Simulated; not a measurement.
A computed series for SiO2: carrier doping

Start from SiO$_{2}$ in the rutile structure (space group P4_2/mnm, No. 136).

```xyz
6
Lattice="4.2359 0.0000 0.0000 0.0000 4.2359 0.0000 0.0000 0.0000 2.6899" Properties=species:S:1:pos:R:3 pbc="T T T"
Si     2.1179     2.1179     1.3450
Si     0.0000     0.0000     0.0000
O      3.4183     3.4183     1.3450
O      1.3004     2.9355     0.0000
O      2.9355     1.3004     0.0000
O      0.8176     0.8176     1.3450
```

Carriers are added at fixed cell with a uniform background, and the atoms are relaxed. All runs are without spin polarisation, so a magnetic state of the holes in the O 2p bands was not tried; the Fermi–Dirac width is that of 300 K.

Calculations: DFT with PBE, PAW potentials and a 420 eV plane-wave cutoff, without spin-orbit coupling, earlier PAW set.

Notes on the quantities. Fermi level from band edge: Fermi level relative to the doped band's edge (positive inside the band; to 0.05 eV).

| hole density (10^21 cm⁻³) | Fermi level from band edge (eV) |
|---|---|
| 3 | 0.45 |
| 5 | ? |
| 10 | 0.85 |
| 20 | 1.00 |

**Question.** Fit E_F = C n^s, fitted as a line in log–log form (a parabolic band gives s = 2/3) to the rows shown and predict the withheld row.

**Answer.** Least squares on the printed values gives C = 0.29 eV, s = 0.43 (largest residual 0.07 eV); this predicts 0.58 eV, and the run gives 0.60 eV, in agreement.

Charged cell with a jellium background: band edges are those of the host's band count, energies are not comparable with the neutral cell, and many-body gap narrowing is missing. Stability against distortions was not tested.
